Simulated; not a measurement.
A one-dimensional Na body, 25 atoms a period, off equilibrium:

```
CELL_PARAMETERS angstrom
     24.00000     0.00000     0.00000
      0.00000    24.00000     0.00000
      0.00000     0.00000     4.23000
ATOMIC_POSITIONS crystal
  Na 0.23563 0.23563 0.50000
  Na 0.23563 0.41187 0.50000
  Na 0.23563 0.58813 0.50000
  Na 0.23563 0.76437 0.50000
  Na 0.41187 0.23563 0.50000
  Na 0.32375 0.32375 0.00000
  Na 0.41187 0.41187 0.50000
  Na 0.32375 0.50000 0.00000
  Na 0.41187 0.58813 0.50000
  Na 0.32375 0.67625 0.00000
  Na 0.41187 0.76437 0.50000
  Na 0.58813 0.23563 0.50000
  Na 0.50000 0.32375 0.00000
  Na 0.58813 0.41187 0.50000
  Na 0.50000 0.50000 0.00000
  Na 0.58813 0.58813 0.50000
  Na 0.50000 0.67625 0.00000
  Na 0.58813 0.76437 0.50000
  Na 0.76437 0.23563 0.50000
  Na 0.67625 0.32375 0.00000
  Na 0.76437 0.41187 0.50000
  Na 0.67625 0.50000 0.00000
  Na 0.76437 0.58813 0.50000
  Na 0.67625 0.67625 0.00000
  Na 0.76437 0.76437 0.50000
```

Method: PBE (plane waves to 420 eV, PAW). Mesh 1×1×16. No spin polarisation. Periodic along z alone, with about 11 Å of vacuum beside it. A hypothetical model. Fermi–Dirac width 0.05 eV.

What forces act on the atoms (eV/Å, in the order given)?


```tsv
atom	Fx	Fy	Fz
Na1	0.078	0.078	0.000
Na2	0.012	0.002	0.000
Na3	0.012	-0.002	0.000
Na4	0.078	-0.078	0.000
Na5	0.002	0.012	0.000
Na6	0.003	0.003	0.000
Na7	0.000	0.000	0.000
Na8	0.009	0.000	0.000
Na9	0.000	0.000	0.000
Na10	0.003	-0.003	0.000
Na11	0.002	-0.012	0.000
Na12	-0.002	0.012	0.000
Na13	0.000	0.009	0.000
Na14	0.000	0.000	0.000
Na15	0.000	0.000	0.000
Na16	0.000	0.000	0.000
Na17	0.000	-0.009	0.000
Na18	-0.002	-0.012	0.000
Na19	-0.078	0.078	0.000
Na20	-0.003	0.003	0.000
Na21	-0.012	0.002	0.000
Na22	-0.009	0.000	0.000
Na23	-0.012	-0.002	0.000
Na24	-0.003	-0.003	0.000
Na25	-0.078	-0.078	0.000
```
